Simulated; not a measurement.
Corundum In₂O₃ (high-pressure phase) was calculated with PBEsol (plane waves, PAW).

Settings: plane-wave cutoff 520 eV, 8×8×8 k mesh, Fermi–Dirac smearing 0.01 eV, scalar-relativistic PAW data made under PBE.

Cell (relaxed at this level):

```yaml
crystal:
  lattice:
    - [2.75631, 1.59136, 4.84465]
    - [-2.75631, 1.59136, 4.84465]
    - [0.00000, -3.18271, 4.84465]
  atoms:
    - { symbol: In, position: [0.35745, 0.35745, 0.35745] }
    - { symbol: In, position: [0.14255, 0.14255, 0.14255] }
    - { symbol: In, position: [0.64255, 0.64255, 0.64255] }
    - { symbol: In, position: [0.85745, 0.85745, 0.85745] }
    - { symbol: O, position: [0.54581, 0.95419, 0.25000] }
    - { symbol: O, position: [0.25000, 0.54581, 0.95419] }
    - { symbol: O, position: [0.95419, 0.25000, 0.54581] }
    - { symbol: O, position: [0.45419, 0.04581, 0.75000] }
    - { symbol: O, position: [0.75000, 0.45419, 0.04581] }
    - { symbol: O, position: [0.04581, 0.75000, 0.45419] }
```

Problem. Give the computed band gap and smallest direct gap on the k points sampled.

Solution. 
- band gap = 1.11 eV
- smallest direct gap on the k points sampled = 1.17 eV

Spin–orbit coupling is not included.

The computed numbers hold no vibrational or temperature effects.

The program is a first-principles code.
